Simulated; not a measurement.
A periodic model of molten silicon (Si₆₄): The frame is taken from the liquid, at a set temperature of 1900 K (mean kinetic temperature of the stretch 1842 K), run with the CHGNet potential and a short-range wall. The volume is set by the preparation, not predicted. It is a model cell: composition and starting density were chosen by hand, and all elements were melted together. Levels lie close to the Fermi energy in this frame, and no moments were tried. The stretch lasted under a few ps.

```yaml
crystal:
  lattice:
    - [10.93451, 0.00000, 0.00000]
    - [0.00000, 10.93451, 0.00000]
    - [0.00000, 0.00000, 10.93451]
  atoms:
    - { symbol: Si, position: [0.47126, 0.99715, 0.00615] }
    - { symbol: Si, position: [0.93453, 0.74327, 0.35542] }
    - { symbol: Si, position: [0.79683, 0.39082, 0.34853] }
    - { symbol: Si, position: [0.39587, 0.58272, 0.73446] }
    - { symbol: Si, position: [0.97470, 0.86611, 0.67818] }
    - { symbol: Si, position: [0.50889, 0.84960, 0.86251] }
    - { symbol: Si, position: [0.19265, 0.54429, 0.44115] }
    - { symbol: Si, position: [0.64893, 0.87056, 0.70283] }
    - { symbol: Si, position: [0.48196, 0.48872, 0.28474] }
    - { symbol: Si, position: [0.63008, 0.19553, 0.19543] }
    - { symbol: Si, position: [0.05664, 0.09531, 0.98566] }
    - { symbol: Si, position: [0.47521, 0.15587, 0.61729] }
    - { symbol: Si, position: [0.37469, 0.26475, 0.45641] }
    - { symbol: Si, position: [0.98415, 0.38931, 0.69312] }
    - { symbol: Si, position: [0.22436, 0.11774, 0.38081] }
    - { symbol: Si, position: [0.98612, 0.64819, 0.11777] }
    - { symbol: Si, position: [0.07239, 0.17399, 0.52917] }
    - { symbol: Si, position: [0.15464, 0.86158, 0.80916] }
    - { symbol: Si, position: [0.31708, 0.44103, 0.58835] }
    - { symbol: Si, position: [0.86078, 0.67136, 0.56282] }
    - { symbol: Si, position: [0.89413, 0.19476, 0.27383] }
    - { symbol: Si, position: [0.08035, 0.14112, 0.19998] }
    - { symbol: Si, position: [0.86043, 0.15577, 0.48617] }
    - { symbol: Si, position: [0.48029, 0.72296, 0.04134] }
    - { symbol: Si, position: [0.43307, 0.29191, 0.22819] }
    - { symbol: Si, position: [0.83368, 0.76247, 0.83924] }
    - { symbol: Si, position: [0.19338, 0.64140, 0.10052] }
    - { symbol: Si, position: [0.16193, 0.80877, 0.42368] }
    - { symbol: Si, position: [0.06224, 0.87560, 0.22341] }
    - { symbol: Si, position: [0.79040, 0.72129, 0.08630] }
    - { symbol: Si, position: [0.72594, 0.72882, 0.37452] }
    - { symbol: Si, position: [0.30216, 0.92994, 0.47156] }
    - { symbol: Si, position: [0.18763, 0.40574, 0.91373] }
    - { symbol: Si, position: [0.90801, 0.07363, 0.72419] }
    - { symbol: Si, position: [0.98086, 0.42859, 0.99728] }
    - { symbol: Si, position: [0.00319, 0.23270, 0.85447] }
    - { symbol: Si, position: [0.59181, 0.08247, 0.41452] }
    - { symbol: Si, position: [0.83733, 0.16560, 0.01873] }
    - { symbol: Si, position: [0.13470, 0.05777, 0.73552] }
    - { symbol: Si, position: [0.65474, 0.96994, 0.12728] }
    - { symbol: Si, position: [0.33153, 0.17145, 0.80342] }
    - { symbol: Si, position: [0.69624, 0.54694, 0.25411] }
    - { symbol: Si, position: [0.71143, 0.30448, 0.91749] }
    - { symbol: Si, position: [0.48468, 0.57756, 0.48864] }
    - { symbol: Si, position: [0.49274, 0.23226, 0.01276] }
    - { symbol: Si, position: [0.05182, 0.38728, 0.28639] }
    - { symbol: Si, position: [0.58023, 0.80836, 0.23823] }
    - { symbol: Si, position: [0.67536, 0.42163, 0.73206] }
    - { symbol: Si, position: [0.48516, 0.34835, 0.73915] }
    - { symbol: Si, position: [0.30852, 0.83455, 0.15942] }
    - { symbol: Si, position: [0.02100, 0.85262, 0.97963] }
    - { symbol: Si, position: [0.80442, 0.36252, 0.54801] }
    - { symbol: Si, position: [0.16430, 0.27687, 0.68467] }
    - { symbol: Si, position: [0.81202, 0.49935, 0.88081] }
    - { symbol: Si, position: [0.26646, 0.99951, 0.02693] }
    - { symbol: Si, position: [0.47959, 0.46701, 0.91838] }
    - { symbol: Si, position: [0.72711, 0.45483, 0.06592] }
    - { symbol: Si, position: [0.79649, 0.92135, 0.27836] }
    - { symbol: Si, position: [0.69168, 0.06754, 0.63958] }
    - { symbol: Si, position: [0.98394, 0.50623, 0.46817] }
    - { symbol: Si, position: [0.31597, 0.64954, 0.30541] }
    - { symbol: Si, position: [0.34289, 0.94685, 0.67849] }
    - { symbol: Si, position: [0.64538, 0.69265, 0.59865] }
    - { symbol: Si, position: [0.24941, 0.31501, 0.11210] }
```

Method: PBE, scalar-relativistic without spin-orbit coupling (plane waves to 420 eV, PAW). Sampling: one k-point at (1/4, 1/4, 1/4); Fermi-Dirac width 0.1 eV; no spin polarisation. One k-point is coarse where levels lie close to the Fermi energy, as here: forces can move by some tenths of an eV/Å on a denser mesh.

What static pressure (without the ions' kinetic part) does the frame have on this sampling and cutoff?

-2.24 GPa

Which atoms bear the largest forces, and how large is the r.m.s. force component?

Si28 (3.90 eV/Å along [-0.62, -0.71, -0.33]), Si11 (3.25 eV/Å along [0.15, -0.78, 0.61]), Si32 (3.16 eV/Å along [0.69, 0.72, 0.03]), Si54 (2.79 eV/Å along [0.32, 0.83, -0.46]), Si52 (2.29 eV/Å along [-0.01, -0.23, 0.97]), Si36 (2.26 eV/Å along [-0.38, 0.69, -0.61]), Si53 (2.23 eV/Å along [0.74, 0.59, 0.31]), Si43 (2.07 eV/Å along [-0.55, -0.83, 0.03]). The r.m.s. component is 0.83 eV/Å.
